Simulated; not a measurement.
Co vacancy in CoSi (P2_13). All values below come from PBE, PAW (plane waves to 420 eV).

The input as run:

Input:
```yaml
crystal:
  lattice:
    - [8.86081962, 0.0, 0.0]
    - [0.0, 8.86081962, 0.0]
    - [0.0, 0.0, 8.86081962]
  atoms:
    - { symbol: Co, position: [0.1774945, 0.4274945, 0.3225055] }
    - { symbol: Co, position: [0.3225055, 0.1774945, 0.4274945] }
    - { symbol: Co, position: [0.4274945, 0.3225055, 0.1774945] }
    - { symbol: Si, position: [0.07841075, 0.17158925, 0.32841075] }
    - { symbol: Si, position: [0.17158925, 0.32841075, 0.07841075] }
    - { symbol: Si, position: [0.32841075, 0.07841075, 0.17158925] }
    - { symbol: Si, position: [0.42158925, 0.42158925, 0.42158925] }
    - { symbol: Co, position: [0.0725055, 0.0725055, 0.5725055] }
    - { symbol: Co, position: [0.1774945, 0.4274945, 0.8225055] }
    - { symbol: Co, position: [0.3225055, 0.1774945, 0.9274945] }
    - { symbol: Co, position: [0.4274945, 0.3225055, 0.6774945] }
    - { symbol: Si, position: [0.07841075, 0.17158925, 0.82841075] }
    - { symbol: Si, position: [0.17158925, 0.32841075, 0.57841075] }
    - { symbol: Si, position: [0.32841075, 0.07841075, 0.67158925] }
    - { symbol: Si, position: [0.42158925, 0.42158925, 0.92158925] }
    - { symbol: Co, position: [0.0725055, 0.5725055, 0.0725055] }
    - { symbol: Co, position: [0.1774945, 0.9274945, 0.3225055] }
    - { symbol: Co, position: [0.3225055, 0.6774945, 0.4274945] }
    - { symbol: Co, position: [0.4274945, 0.8225055, 0.1774945] }
    - { symbol: Si, position: [0.07841075, 0.67158925, 0.32841075] }
    - { symbol: Si, position: [0.17158925, 0.82841075, 0.07841075] }
    - { symbol: Si, position: [0.32841075, 0.57841075, 0.17158925] }
    - { symbol: Si, position: [0.42158925, 0.92158925, 0.42158925] }
    - { symbol: Co, position: [0.0725055, 0.5725055, 0.5725055] }
    - { symbol: Co, position: [0.1774945, 0.9274945, 0.8225055] }
    - { symbol: Co, position: [0.3225055, 0.6774945, 0.9274945] }
    - { symbol: Co, position: [0.4274945, 0.8225055, 0.6774945] }
    - { symbol: Si, position: [0.07841075, 0.67158925, 0.82841075] }
    - { symbol: Si, position: [0.17158925, 0.82841075, 0.57841075] }
    - { symbol: Si, position: [0.32841075, 0.57841075, 0.67158925] }
    - { symbol: Si, position: [0.42158925, 0.92158925, 0.92158925] }
    - { symbol: Co, position: [0.5725055, 0.0725055, 0.0725055] }
    - { symbol: Co, position: [0.6774945, 0.4274945, 0.3225055] }
    - { symbol: Co, position: [0.8225055, 0.1774945, 0.4274945] }
    - { symbol: Co, position: [0.9274945, 0.3225055, 0.1774945] }
    - { symbol: Si, position: [0.57841075, 0.17158925, 0.32841075] }
    - { symbol: Si, position: [0.67158925, 0.32841075, 0.07841075] }
    - { symbol: Si, position: [0.82841075, 0.07841075, 0.17158925] }
    - { symbol: Si, position: [0.92158925, 0.42158925, 0.42158925] }
    - { symbol: Co, position: [0.5725055, 0.0725055, 0.5725055] }
    - { symbol: Co, position: [0.6774945, 0.4274945, 0.8225055] }
    - { symbol: Co, position: [0.8225055, 0.1774945, 0.9274945] }
    - { symbol: Co, position: [0.9274945, 0.3225055, 0.6774945] }
    - { symbol: Si, position: [0.57841075, 0.17158925, 0.82841075] }
    - { symbol: Si, position: [0.67158925, 0.32841075, 0.57841075] }
    - { symbol: Si, position: [0.82841075, 0.07841075, 0.67158925] }
    - { symbol: Si, position: [0.92158925, 0.42158925, 0.92158925] }
    - { symbol: Co, position: [0.5725055, 0.5725055, 0.0725055] }
    - { symbol: Co, position: [0.6774945, 0.9274945, 0.3225055] }
    - { symbol: Co, position: [0.8225055, 0.6774945, 0.4274945] }
    - { symbol: Co, position: [0.9274945, 0.8225055, 0.1774945] }
    - { symbol: Si, position: [0.57841075, 0.67158925, 0.32841075] }
    - { symbol: Si, position: [0.67158925, 0.82841075, 0.07841075] }
    - { symbol: Si, position: [0.82841075, 0.57841075, 0.17158925] }
    - { symbol: Si, position: [0.92158925, 0.92158925, 0.42158925] }
    - { symbol: Co, position: [0.5725055, 0.5725055, 0.5725055] }
    - { symbol: Co, position: [0.6774945, 0.9274945, 0.8225055] }
    - { symbol: Co, position: [0.8225055, 0.6774945, 0.9274945] }
    - { symbol: Co, position: [0.9274945, 0.8225055, 0.6774945] }
    - { symbol: Si, position: [0.57841075, 0.67158925, 0.82841075] }
    - { symbol: Si, position: [0.67158925, 0.82841075, 0.57841075] }
    - { symbol: Si, position: [0.82841075, 0.57841075, 0.67158925] }
    - { symbol: Si, position: [0.92158925, 0.92158925, 0.92158925] }
  host:
    repeats: [2, 2, 2]
    atoms:
      - { symbol: Co, position: [0.145011, 0.145011, 0.145011] }
      - { symbol: Co, position: [0.354989, 0.854989, 0.645011] }
      - { symbol: Co, position: [0.645011, 0.354989, 0.854989] }
      - { symbol: Co, position: [0.854989, 0.645011, 0.354989] }
      - { symbol: Si, position: [0.1568215, 0.3431785, 0.6568215] }
      - { symbol: Si, position: [0.3431785, 0.6568215, 0.1568215] }
      - { symbol: Si, position: [0.6568215, 0.1568215, 0.3431785] }
      - { symbol: Si, position: [0.8431785, 0.8431785, 0.8431785] }
basis:
  ecutwfc: 420
  ecutrho_ratio: 4
  xc_grid: 2
kpoints:
  mp_grid: { grid: [4, 4, 4], shift: [0.5, 0.5, 0.5] }
hamiltonian:
  xc: pbe
  dispersion: none
  pseudopotentials: { kind: paw }
scf:
  n_extra_bands: 75
  occupations: { method: fermi_dirac, width: 0.05 }
relax:
  f_tol: 0.02
  max_steps: 90
checkpoint:
  write: qp0m0.run
  write_every: 1000
output:
  forces: true
```

Output (later SCF tables left out, long numbers rounded):

```
Relaxation: its limit of steps is 90 (relax.max_steps)
WARN dft: RAYON_NUM_THREADS=4 ignored (pool sized by the plan → 4); use --threads N
Pseudopotentials: kind: paw
Pseudopotential: Co, paw, valence charge 17
Pseudopotential: Si, paw, valence charge 4
Functional definition: PBE
Crystal: 63 atoms, lattice volume = 695.699 Å³
Basis set: ecut = 420 eV, 13613 PW (Γ), exchange–correlation on 120×120×120 points (8 copies of the dense FFT grid, shifted against one another)
Bands: 403, of which v1, the nominal top of the filled ones, is band 328 counted from 1 (327 counted from 0)
Symmetry: 3 space group operations
Space group: R3 (ITA 146), of the structure as read, at distance tolerance 8.9e-5 Å
k-points: 12 of 64 (time reversal used)
Initial density: superposition of atomic densities (neutral atoms: chi_scale 0, normalization atom), corrected by the library's trained network
Initial wavefunctions: pseudopotential atomic-orbital guess
Eigensolver: davidson
Functional: x = pbe(κ = 0.804, μ = 0.219515), c = pbe(β = 0.066725)
SCF iter   1: F=—  HF=-179293.799020 eV  |F-HF|=—  |Δ(HF+E_count)|=         —  Δρ=8.32e-3  dr2=2.76e-1  ethr=1.77e-3  ⟨swp⟩=6.0  Hψ=18600  notcnv=0  defer=96
all-band conjugate gradients solve this SCF's bands
preconditioner: auto → Kerker (q_TF=auto, 2.701 Å⁻¹)
SCF iter   2: F=—  HF=-179293.765532 eV  |F-HF|=—  |Δ(HF+E_count)|=   3.35e-2  Δρ=3.41e-3  dr2=7.28e-2  ethr=4.22e-5  ⟨swp⟩=2.0  Hψ=6070  notcnv=0  defer=499
SCF iter   3: F=—  HF=-179293.761322 eV  |F-HF|=—  |Δ(HF+E_count)|=   4.21e-3  Δρ=8.04e-4  dr2=1.22e-2  ethr=1.11e-5  ⟨swp⟩=1.3  Hψ=4191  notcnv=0  defer=499
SCF iter   4: F=—  HF=-179293.760872 eV  |F-HF|=—  |Δ(HF+E_count)|=   4.50e-4  Δρ=3.17e-4  dr2=1.46e-3  ethr=1.86e-6  ⟨swp⟩=2.0  Hψ=5930  notcnv=0  defer=499
SCF iter   5: F=—  HF=-179293.761864 eV  |F-HF|=—  |Δ(HF+E_count)|=   9.91e-4  Δρ=9.39e-5  dr2=2.09e-4  ethr=2.23e-7  ⟨swp⟩=2.0  Hψ=6102  notcnv=0  defer=499
SCF iter   6: F=—  HF=-179293.761840 eV  |F-HF|=—  |Δ(HF+E_count)|=   2.40e-5  Δρ=6.03e-5  dr2=4.47e-5  ethr=3.20e-8  ⟨swp⟩=2.0  Hψ=6242  notcnv=0  defer=499
SCF iter   7: F=-179293.761834 eV  HF=-179293.761837 eV  |F-HF|=3.28e-6  |Δ(HF+E_count)|=   2.49e-6  Δρ=2.02e-5  dr2=4.19e-6  ethr=1.53e-9  ⟨swp⟩=3.4  Hψ=12763  notcnv=0
SCF 1 converged in 7 iterations: F = -179293.761834 eV  dr2 = 4.19e-6
relax step   1: F+E_penalty+E_count = -179293.76183405 eV  Δ(F+E_penalty+E_count) = +0.000e0 eV  max|allowed force component| = 6.837e-1 eV/Å  Δτ_max = 0.0000 Å  (7 SCF iters, dr2 threshold 1.00e-5 eV, accepted)
relax step   2: F+E_penalty+E_count = -179293.89946296 eV  Δ(F+E_penalty+E_count) = -1.376e-1 eV  max|allowed force component| = 3.967e-1 eV/Å  Δτ_max = 0.0454 Å  (6 SCF iters, dr2 threshold 2.92e-5 eV, accepted)
relax step   3: F+E_penalty+E_count = -179293.98376367 eV  Δ(F+E_penalty+E_count) = -8.430e-2 eV  max|allowed force component| = 4.251e-2 eV/Å  Δτ_max = 0.0551 Å  (7 SCF iters, dr2 threshold 9.84e-6 eV, accepted)
relax step   4: F+E_penalty+E_count = -179293.98514867 eV  Δ(F+E_penalty+E_count) = -1.385e-3 eV  max|allowed force component| = 9.400e-3 eV/Å  Δτ_max = 0.0047 Å  (7 SCF iters, accepted)
the relaxation is at rest under the 3 symmetry operations that the run kept from its start: a minimum is not shown …
SCF converged after 7 iterations
Free energy (F): -179293.985149 eV
Harris-Foulkes:  -179293.985149 eV  (|F-HF|=4.64e-8)
Internal energy: -179293.897228 eV  (E = F + TS)
E sigma→0 (E₀):  -179293.941188 eV
Entropy (-TS):   -0.087921 eV (-1.396 meV/atom)
Fermi energy:    16.457655 eV
--- Per-component energies (eV) ---
  E_band       = -7509.683516
  E_kinetic    = 15617.022626
  E_local      = -112426.985790  (includes V_loc(G=0)·N_el)
  E_nonlocal   = 14909.004791
  E_hartree    = 48855.861450
  E_xc         = -6793.116027
  E_vxc        = -7992.193542  (∫ρ·V_xc dr)
  E_paw        = -63428.337481  (= ΣΔE_a)
  E_vpaw       = -15328.223799  (= ΣTr[D̂ρ^β])
  E_aug_tail   = 0.002763  (compensation charges beyond the density's cutoff)
  E_ewald      = -76027.349560
  E_smearing   = -0.087921  (= −TS)
  E_closure    = 0.000000  (closes the sum)
  Σ components = -179293.985149   (vs F -179293.985149, Δ=0.00e0)
  [band-id]    e_kinetic+e_local+e_nonlocal+2·e_hartree+e_vxc+e_vpaw+e_augmentation_tail = -7509.650051   (vs E_band -7509.683516, Δ=3.35e-2)
--- Forces (eV/Å), atoms counted from 1 ---
  atom   1  Co     0.00078288    -0.00031711     0.00074062
  atom   2  Co     0.00074062     0.00078288    -0.00031711
  atom   3  Co    -0.00031711     0.00074062     0.00078288
  atom   4  Si    -0.00284040     0.00483243    -0.00280822
  atom   5  Si     0.00483243    -0.00280822    -0.00284040
  atom   6  Si    -0.00280822    -0.00284040     0.00483243
  atom   7  Si    -0.00006444    -0.00006444    -0.00006444
  atom   8  Co    -0.00267379     0.00242215     0.00631715
  atom   9  Co     0.00170619    -0.00437322    -0.00080762
  atom  10  Co    -0.00939982     0.00536057     0.00077314
  atom  11  Co    -0.00206619     0.00104240    -0.00493020
  atom  12  Si     0.00081506    -0.00114742    -0.00178930
  atom  13  Si    -0.00424567    -0.00303469    -0.00168009
  atom  14  Si     0.00451588     0.00128489     0.00455270
  atom  15  Si     0.00094078     0.00116927    -0.00055561
  atom  16  Co     0.00242215     0.00631715    -0.00267379
  atom  17  Co     0.00536057     0.00077314    -0.00939982
  atom  18  Co     0.00104240    -0.00493020    -0.00206619
  atom  19  Co    -0.00437322    -0.00080762     0.00170619
  atom  20  Si     0.00128489     0.00455270     0.00451588
  atom  21  Si    -0.00114742    -0.00178930     0.00081506
  atom  22  Si    -0.00303469    -0.00168009    -0.00424567
  atom  23  Si     0.00116927    -0.00055561     0.00094078
  atom  24  Co    -0.00098054    -0.00473207     0.00071786
  atom  25  Co    -0.00068765     0.00754091     0.00655687
  atom  26  Co     0.00089479     0.00159990     0.00030020
  atom  27  Co     0.00039686    -0.00569556    -0.00219101
  atom  28  Si    -0.00016368    -0.00243924    -0.00437583
  atom  29  Si    -0.00599604     0.00294568     0.00265944
  atom  30  Si    -0.00313656     0.00127759     0.00239963
  atom  31  Si     0.00576921    -0.00186062    -0.00021113
  atom  32  Co     0.00631715    -0.00267379     0.00242215
  atom  33  Co    -0.00493020    -0.00206619     0.00104240
  atom  34  Co    -0.00080762     0.00170619    -0.00437322
  atom  35  Co     0.00077314    -0.00939982     0.00536057
  atom  36  Si    -0.00168009    -0.00424567    -0.00303469
  atom  37  Si     0.00455270     0.00451588     0.00128489
  atom  38  Si    -0.00178930     0.00081506    -0.00114742
  atom  39  Si    -0.00055561     0.00094078     0.00116927
  atom  40  Co     0.00071786    -0.00098054    -0.00473207
  atom  41  Co    -0.00219101     0.00039686    -0.00569556
  atom  42  Co     0.00655687    -0.00068765     0.00754091
  atom  43  Co     0.00030020     0.00089479     0.00159990
  atom  44  Si     0.00265944    -0.00599604     0.00294568
  atom  45  Si     0.00239963    -0.00313656     0.00127759
  atom  46  Si    -0.00437583    -0.00016368    -0.00243924
  atom  47  Si    -0.00021113     0.00576921    -0.00186062
  atom  48  Co    -0.00473207     0.00071786    -0.00098054
  atom  49  Co     0.00159990     0.00030020     0.00089479
  atom  50  Co    -0.00569556    -0.00219101     0.00039686
  atom  51  Co     0.00754091     0.00655687    -0.00068765
  atom  52  Si     0.00127759     0.00239963    -0.00313656
  atom  53  Si    -0.00243924    -0.00437583    -0.00016368
  atom  54  Si     0.00294568     0.00265944    -0.00599604
  atom  55  Si    -0.00186062    -0.00021113     0.00576921
  atom  56  Co     0.00063345     0.00063345     0.00063345
  atom  57  Co     0.00555364    -0.00349152    -0.00132119
  atom  58  Co    -0.00132119     0.00555364    -0.00349152
  atom  59  Co    -0.00349152    -0.00132119     0.00555364
  atom  60  Si    -0.00196420     0.00503865     0.00307113
  atom  61  Si     0.00503865     0.00307113    -0.00196420
  atom  62  Si     0.00307113    -0.00196420     0.00503865
  atom  63  Si    -0.00262969    -0.00262969    -0.00262969
  max |Σ_I F_I| component: 1.60e-6 eV/Å
--- Band table ---
  band table: none
--- Relaxed structure (4 steps of the walk, 4 accepted, 0 SCFs on fresh bases) ---
  F+E_penalty+E_count = -179293.98514867 eV   max|allowed force component| = 9.400e-3 eV/Å
  atoms:
    - { symbol: Co, position: [0.176790, 0.427469, 0.323133] }
    - { symbol: Co, position: [0.323133, 0.176790, 0.427469] }
    - { symbol: Co, position: [0.427469, 0.323133, 0.176790] }
    - { symbol: Si, position: [0.078624, 0.170929, 0.329809] }
    - { symbol: Si, position: [0.170929, 0.329809, 0.078624] }
    - { symbol: Si, position: [0.329809, 0.078624, 0.170929] }
    - { symbol: Si, position: [0.421350, 0.421350, 0.421350] }
    - { symbol: Co, position: [0.073449, 0.070841, 0.572587] }
    - { symbol: Co, position: [0.177068, 0.427182, 0.822451] }
    - { symbol: Co, position: [0.316885, 0.177101, 0.931326] }
    - { symbol: Co, position: [0.427099, 0.321719, 0.678640] }
    - { symbol: Si, position: [0.074199, 0.167065, 0.834202] }
    - { symbol: Si, position: [0.171055, 0.326881, 0.579399] }
    - { symbol: Si, position: [0.328119, 0.078346, 0.672356] }
    - { symbol: Si, position: [0.421491, 0.421501, 0.921393] }
    - { symbol: Co, position: [0.070841, 0.572587, 0.073449] }
    - { symbol: Co, position: [0.177101, 0.931326, 0.316885] }
    - { symbol: Co, position: [0.321719, 0.678640, 0.427099] }
    - { symbol: Co, position: [0.427182, 0.822451, 0.177068] }
    - { symbol: Si, position: [0.078346, 0.672356, 0.328119] }
    - { symbol: Si, position: [0.167065, 0.834202, 0.074199] }
    - { symbol: Si, position: [0.326881, 0.579399, 0.171055] }
    - { symbol: Si, position: [0.421501, 0.921393, 0.421491] }
    - { symbol: Co, position: [0.072242, 0.572258, 0.572293] }
    - { symbol: Co, position: [0.175493, 0.929237, 0.825407] }
    - { symbol: Co, position: [0.321206, 0.677511, 0.927437] }
    - { symbol: Co, position: [0.426550, 0.822771, 0.678644] }
    - { symbol: Si, position: [0.077164, 0.670515, 0.828763] }
    - { symbol: Si, position: [0.171465, 0.827717, 0.578785] }
    - { symbol: Si, position: [0.327983, 0.578352, 0.671683] }
    - { symbol: Si, position: [0.419910, 0.922209, 0.922507] }
    - { symbol: Co, position: [0.572587, 0.073449, 0.070841] }
    - { symbol: Co, position: [0.678640, 0.427099, 0.321719] }
    - { symbol: Co, position: [0.822451, 0.177068, 0.427182] }
    - { symbol: Co, position: [0.931326, 0.316885, 0.177101] }
    - { symbol: Si, position: [0.579399, 0.171055, 0.326881] }
    - { symbol: Si, position: [0.672356, 0.328119, 0.078346] }
    - { symbol: Si, position: [0.834202, 0.074199, 0.167065] }
    - { symbol: Si, position: [0.921393, 0.421491, 0.421501] }
    - { symbol: Co, position: [0.572293, 0.072242, 0.572258] }
    - { symbol: Co, position: [0.678644, 0.426550, 0.822771] }
    - { symbol: Co, position: [0.825407, 0.175493, 0.929237] }
    - { symbol: Co, position: [0.927437, 0.321206, 0.677511] }
    - { symbol: Si, position: [0.578785, 0.171465, 0.827717] }
    - { symbol: Si, position: [0.671683, 0.327983, 0.578352] }
    - { symbol: Si, position: [0.828763, 0.077164, 0.670515] }
    - { symbol: Si, position: [0.922507, 0.419910, 0.922209] }
    - { symbol: Co, position: [0.572258, 0.572293, 0.072242] }
    - { symbol: Co, position: [0.677511, 0.927437, 0.321206] }
    - { symbol: Co, position: [0.822771, 0.678644, 0.426550] }
    - { symbol: Co, position: [0.929237, 0.825407, 0.175493] }
    - { symbol: Si, position: [0.578352, 0.671683, 0.327983] }
    - { symbol: Si, position: [0.670515, 0.828763, 0.077164] }
    - { symbol: Si, position: [0.827717, 0.578785, 0.171465] }
    - { symbol: Si, position: [0.922209, 0.922507, 0.419910] }
    - { symbol: Co, position: [0.572257, 0.572257, 0.572257] }
    - { symbol: Co, position: [0.678469, 0.928446, 0.822841] }
    - { symbol: Co, position: [0.822841, 0.678469, 0.928446] }
    - { symbol: Co, position: [0.928446, 0.822841, 0.678469] }
    - { symbol: Si, position: [0.578831, 0.671741, 0.828452] }
    - { symbol: Si, position: [0.671741, 0.828452, 0.578831] }
    - { symbol: Si, position: [0.828452, 0.578831, 0.671741] }
    - { symbol: Si, position: [0.927896, 0.927896, 0.927896] }
```
